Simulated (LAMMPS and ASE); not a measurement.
Interatomic potentials scored against PBE on 5 thermal frames of Pt (fcc), 32 atoms, from DFT MD at 1280 K and 0 GPa (started from the crystal; by its diffusion the run was solid).

Reference: DFT, PBE, plane waves, the unnamed code's default PAW set, run with the unnamed code on a 2x2x2 k-point mesh shifted by half a step, without spin polarization; rms force 1.00 eV/Å, static pressure 0.9 GPa, which carries the basis error of a finite cutoff. Potentials ran in LAMMPS and ASE. The MPtrj networks were trained on PBE and PBE+U, and their training set holds relaxations of crystals, many of these compositions among them. Potentials trained on another functional, or fitted to measurement, also carry the gap between that and the reference.

- MEAM library.meam-Pt: classical MD, LAMMPS pair style meam, file library.meam (library.meam-Pt)
- EAM-type universal-3 set of Foiles, Baskes and Daw: classical MD, LAMMPS pair style eam, the elements' _u3.eam files (universal-3 set of Foiles, Baskes and Daw)
- fitted Lennard-Jones: Lennard-Jones 12-6 pair potential, with sigma and epsilon fitted to these very forces
- CHGNet r2SCAN: CHGNet transfer-learned on r2SCAN data
- CHGNet 0.3.0: CHGNet 0.3.0, trained on MPtrj (PBE and PBE+U)
- SevenNet-0: SevenNet-0, trained on MPtrj
- EMT: effective-medium theory as shipped with ASE
- SevenNet-l3i5: SevenNet-l3i5, trained on MPtrj

```
potential                                           force RMSE (eV/Å)  RMSE over rms force  force correlation  relative energy RMSE (meV/atom)  static pressure miss (GPa)
--------------------------------------------------  -----------------  -------------------  -----------------  -------------------------------  --------------------------
MEAM library.meam-Pt                                              1.2                 1.18               0.79                               16                       -14.2
EAM-type universal-3 set of Foiles, Baskes and Daw               0.52                 0.51               0.96                              4.7                       -13.7
fitted Lennard-Jones                                             0.21                 0.21                  ?                              2.0                        +8.3
CHGNet r2SCAN                                                    0.63                 0.63               0.94                              6.7                           ?
CHGNet 0.3.0                                                     0.27                 0.27               0.98                              4.0                           ?
SevenNet-0                                                       0.33                 0.33               0.97                              4.4                        -1.3
EMT                                                              0.37                 0.37               0.97                              2.8                           ?
SevenNet-l3i5                                                    0.23                 0.22               0.98                              3.9                        +2.3
```

Question: Complete the blanks.

Answer: 
- EMT, static pressure miss (GPa): -6.8
- fitted Lennard-Jones, force correlation: 0.98
- CHGNet r2SCAN, static pressure miss (GPa): -5.0
- CHGNet 0.3.0, static pressure miss (GPa): +0.5
